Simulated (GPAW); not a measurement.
GPAW run on CdSe (F-43m, 2 atoms in the cell): self-consistent single point.

Method: PBEsol, GPAW PAW datasets PBEsol (made by gpaw-setup) (plane waves; GPAW).

```xyz
2
Lattice="0.0000 3.0420 3.0420 3.0420 0.0000 3.0420 3.0420 3.0420 0.0000" Properties=species:S:1:pos:R:3 pbc="T T T"
Cd     0.0000     0.0000     0.0000
Se     4.5630     4.5630     4.5630
```

Reference input (self-consistent single point, DFT PBE, plane waves, GPAW PAW datasets PBE (gpaw-data 1.0.1)): mode = pw; ecut = 550 eV; xc = PBE; kpts = 6 6 6; mesh shift (steps) = 0 0 0; occupations.name = fixed-uniform; nbands = -6; convergence.density = 1e-05 e/electron; convergence.energy = 1e-05 eV/electron; convergence.bands = -4; symmetry.symmorphic = false; symmetry.tolerance = 0.0005. This run's input differs from it in these lines:

```diff
@@ -13,3 +13,3 @@
 calc = GPAW(mode={'name': 'pw', 'ecut': 550},
-            xc='PBE',
+            xc='PBEsol',
             kpts={'size': (6, 6, 6), 'gamma': True},
```

Its files differ too (potentials: GPAW PAW datasets PBEsol (made by gpaw-setup)).

Log, with long lists cut:

```
     iter     time        total  log10-change:
                         energy   eigst   dens
iter:   1 --:--:--    -6.710707   +0.38
iter:   2 --:--:--    -6.639762   -1.18  -1.20
iter:   3 --:--:--    -6.389566   -1.31  -1.23
iter:   4 --:--:--    -6.382256   -3.23  -1.64
iter:   5 --:--:--    -6.385187   -2.52  -1.67
iter:   6 --:--:--    -6.373489   -3.39  -2.27
iter:   7 --:--:--    -6.371917   -3.94  -2.72
iter:   8 --:--:--    -6.371624   -3.91  -2.93
iter:   9 --:--:--    -6.371633   -5.57  -3.29
iter:  10 --:--:--    -6.371534c  -4.71  -3.36
iter:  11 --:--:--    -6.371530c  -6.63  -4.03
iter:  12 --:--:--    -6.371530c  -7.57c -4.23
iter:  13 --:--:--    -6.371530c  -7.15  -4.13
iter:  14 --:--:--    -6.371530c  -8.31c -4.73
iter:  15 --:--:--    -6.371530c  -9.13c -5.19c
Converged after 15 iterations.

Dipole moment: (3.254690, 3.254690, 3.254690) |e|*Ang

Energy contributions relative to reference atoms: (reference = -218160.641955)

Kinetic:        +16.913125
Potential:      -15.402104
External:        +0.000000
XC:              -7.937806
Entropy (-ST):   +0.000000
Local:           +0.055255
SIC:             +0.000000
--------------------------
Free energy:     -6.371530
Extrapolated:    -6.371530

Showing only first 2 kpts
 Kpt  Band  Eigenvalues  Occupancy
  0     7      3.49629    2.00000
  0     8      3.49629    2.00000
  0     9      3.96820    0.00000
  0    10      9.32912    0.00000

  1     7      2.92713    2.00000
  1     8      2.92713    2.00000
  1     9      5.87625    0.00000
  1    10      8.25361    0.00000

Fermi level: 3.73225

Gap: 0.472 eV
Transition (v -> c):
  (s=0, k=0, n=8, [0.00, 0.00, 0.00]) -> (s=0, k=0, n=9, [0.00, 0.00, 0.00])
No difference between direct/indirect transitions
Energy (eV): -6.37153

Forces in eV/Ang:
  0 Cd   -0.00000   -0.00000   -0.00000
  1 Se    0.00000    0.00000    0.00000

Stress tensor:
     0.001816     0.000000     0.000000
     0.000000     0.001816     0.000000
     0.000000     0.000000     0.001816
Stress (GPa, Voigt): [0.291 0.291 0.291 0.    0.    0.   ]
```

The run converged in 15 iterations. GPAW prints stress with tension positive. Against the reference run the pressure goes from 2.52 to -0.29 GPa and the gap on the mesh goes from 0.599 to 0.472 eV.

The starting cell comes from a database of computed structures (which also holds hypothetical and non-ambient phases and stackings), without a prior relaxation at this level. Its lattice was rescaled by a random factor within 2.5 % of one.
